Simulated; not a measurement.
A 121-atom cell of Li interstitial in beta Ga2O3, charge +1, off equilibrium (a step of a relaxation). All values below come from PBE, PAW (plane waves to 420 eV). 2×2×2 shifted k-points, no spin polarisation. The relaxation began from host sites, with small random moves. Other starts of this defect can end lower.

```
121
Lattice="12.455 0.000 0.002 0.000 9.250 0.000 -2.785 0.000 11.420" Properties=species:S:1:pos:R:3 pbc="T T T"
Ga     0.020     0.000     4.563
Ga     1.455     1.501     1.828
Ga     3.295    -0.008     3.931
Ga     5.012     1.458     1.204
Ga     6.245     1.538     4.537
Ga     7.833    -0.019     1.811
Ga     9.541     1.540     3.939
Ga    11.032    -0.016     1.164
O     -0.965     1.544     4.261
O      1.860     0.004     0.627
O      1.391     0.015     3.232
O      3.478     1.618     2.375
O      2.962     1.546     5.060
O      5.895    -0.080     1.498
O      5.233     0.004     4.213
O      8.111     1.536     0.637
O      7.619     1.536     3.234
O      9.705    -0.003     2.513
O      9.198     0.003     5.108
O     12.007     1.528     1.488
Ga    -1.401    -0.003    10.250
Ga     0.142     1.541     7.516
Ga     1.896     0.003     9.640
Ga     3.413     1.543     6.877
Ga     4.854     1.539    10.257
Ga     6.354    -0.005     7.497
Ga     8.104     1.535     9.620
Ga     9.660     0.001     6.906
O     -2.413     1.523     9.933
O      0.511     0.000     6.354
O     -0.014     0.011     8.958
O      2.066     1.542     8.228
O      1.547     1.577    10.876
O      4.406     0.003     7.179
O      3.829     0.002     9.997
O      6.703     1.538     6.333
O      6.196     1.539     8.928
O      8.275    -0.007     8.196
O      7.766    -0.004    10.795
O     10.660     1.546     7.193
Ga     0.028     3.083     4.558
Ga     1.453     4.660     1.830
Ga     3.317     3.084     3.897
Ga     5.010     4.704     1.205
Ga     6.244     4.626     4.538
Ga     7.815     3.084     1.819
Ga     9.540     4.625     3.940
Ga    11.039     3.082     1.165
O     -0.966     4.622     4.261
O      1.661     3.084     0.589
O      1.387     3.084     3.212
O      3.480     4.556     2.382
O      2.966     4.620     5.061
O      5.865     3.083     1.480
O      5.252     3.082     4.224
O      8.112     4.630     0.638
O      7.619     4.628     3.235
O      9.699     3.082     2.505
O      9.184     3.082     5.096
O     12.005     4.636     1.491
Ga    -1.456     3.082    10.172
Ga     0.142     4.624     7.516
Ga     1.927     3.082     9.621
Ga     3.413     4.622     6.879
Ga     4.856     4.625    10.258
Ga     6.358     3.082     7.497
Ga     8.106     4.628     9.620
Ga     9.650     3.082     6.890
O     -2.411     4.641     9.931
O      0.519     3.083     6.351
O     -0.012     3.082     8.956
O      2.066     4.622     8.229
O      1.543     4.585    10.879
O      4.409     3.083     7.172
O      3.849     3.083     9.985
O      6.703     4.627     6.334
O      6.196     4.625     8.928
O      8.277     3.083     8.195
O      7.776     3.082    10.796
O     10.660     4.619     7.190
Ga     0.020     6.166     4.564
Ga     1.529     7.707     1.778
Ga     3.297     6.173     3.928
Ga     4.796     7.707     1.175
Ga     6.235     7.708     4.523
Ga     7.833     6.186     1.813
Ga     9.541     7.707     3.955
Ga    11.030     6.179     1.163
O     -0.964     7.708     4.254
O      1.858     6.157     0.630
O      1.391     6.150     3.234
O      3.445     7.707     2.489
O      2.938     7.707     5.096
O      5.893     6.244     1.498
O      5.234     6.162     4.213
O      8.183     7.708     0.622
O      7.636     7.708     3.246
O      9.705     6.168     2.513
O      9.197     6.163     5.108
O     12.045     7.707     1.475
Ga    -1.399     6.166    10.251
Ga     0.145     7.708     7.522
Ga     1.895     6.160     9.642
Ga     3.415     7.708     6.897
Ga     4.844     7.707    10.264
Ga     6.355     6.169     7.498
Ga     8.114     7.707     9.620
Ga     9.660     6.165     6.906
O     -2.394     7.707     9.957
O      0.512     6.165     6.354
O     -0.013     6.153     8.958
O      2.059     7.708     8.224
O      1.534     7.707    10.812
O      4.406     6.162     7.180
O      3.828     6.161     9.998
O      6.690     7.707     6.323
O      6.188     7.707     8.927
O      8.274     6.171     8.195
O      7.767     6.168    10.794
O     10.664     7.708     7.197
Li     3.354     3.071     0.866
```

**Question.** Which atoms (counted from 1) feel the largest forces, and how much energy is released by the end of this relaxation?

**Answer.** 
```json
[
 {"atom": "Li121", "Fx": "0.15", "Fy": "0.04", "Fz": "-0.37", "size (eV/Å)": "0.40"},
 {"atom": "O54", "Fx": "0.16", "Fy": "-0.05", "Fz": "0.03", "size (eV/Å)": "0.17"},
 {"atom": "Ga61", "Fx": "-0.15", "Fy": "-0.01", "Fz": "-0.07", "size (eV/Å)": "0.17"}
]
```
Relaxation lowers the energy by 0.37 eV.
